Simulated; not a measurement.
# Be2C, response to strain

Start from Be$_{2}$C (space group Fm-3m, No. 225; a = 4.328 Å). Axes: x, y, z lie along the cube axes.

Strains are applied to the cell and any free atomic positions relax; under biaxial strain the out-of-plane vector relaxes too.

Calculations: Kohn–Sham DFT with the PBE functional, run with PAW and 420 eV plane waves, spin-orbit coupling left out.

Notes on the quantities. energy relative to the base: free energy F.

```csv
variant,gap character,smallest direct gap,energy relative to the base,band gap
base,–,4.14 eV,0 meV/atom,1.17 eV
"biaxial strain −2.79 %, plane normal [001], relaxed out of plane","indirect, Γ → X",4.00 eV,+20 meV/atom,0.96 eV
"biaxial strain +0.19 %, plane normal [001], relaxed out of plane","indirect, Γ → M",4.10 eV,+0.1 meV/atom,1.14 eV
"biaxial strain +4.25 %, plane normal [111], relaxed out of plane","indirect, Γ → F",3.63 eV,+36 meV/atom,1.05 eV
uniaxial strain ε_yy = −2.43 %,"indirect, Γ → M",3.81 eV,+7.4 meV/atom,0.82 eV
tensor shear ε_xy = −0.57 %,"indirect, Γ → X",4.00 eV,+0.6 meV/atom,1.15 eV
```

Gaps are read on the SCF mesh and a high-symmetry path. Whether these cells are dynamically stable was not tested. Labels are those of the standard path for the cell's own space group.
